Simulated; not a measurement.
Where the default PAW files enter, the runs use the earlier of the program's two default sets.

```
HfO2
1.0
    3.55802     0.00000     0.00000
    0.00000     5.17186     0.00000
    0.00000     0.00000     3.55802
Hf O
2 4
Direct
  0.50000   0.50000   0.50000
  0.00000   0.00000   0.00000
  0.50000   0.30279   0.00000
  0.50000   0.80279   0.00000
  0.00000   0.19721   0.50000
  0.00000   0.69721   0.50000
```

Space group of this cell: P4_2/nmc. The cell is taken as given; by r2SCAN its mean pressure is 4.2 GPa.

The current runs along the normal of the first two printed vectors, the (100) plane. All runs by the program, plane waves and PAW, without spin-orbit coupling; the base is r2SCAN.

```csv
run,mean pressure (GPa),gap (eV),mid-gap κ (1/Å)
base,4.2,5.31,0.422
all lengths scaled by 0.98,23.2,___,___
all lengths scaled by 1.02,-10.5,5.06,0.425
lda in place of r2scan,-4.7,4.56,0.382
"lengths across the current scaled by 0.98, ions clamped",16.2,5.36,___
"lengths across the current scaled by 1.02, ions clamped",-5.7,5.10,___
"lengths along the current scaled by 0.97, ions clamped",13.8,5.36,0.424
"lengths along the current scaled by 1.03, ions clamped",-3.7,5.10,0.423
pbesol in place of r2scan,2.0,4.65,0.387
```

Q: Complete the blanks.

A: 
- all lengths scaled by 0.98, gap (eV): 5.53
- all lengths scaled by 0.98, mid-gap κ (1/Å): 0.419
- lengths across the current scaled by 0.98, ions clamped, mid-gap κ (1/Å): 0.419
- lengths across the current scaled by 1.02, ions clamped, mid-gap κ (1/Å): 0.426
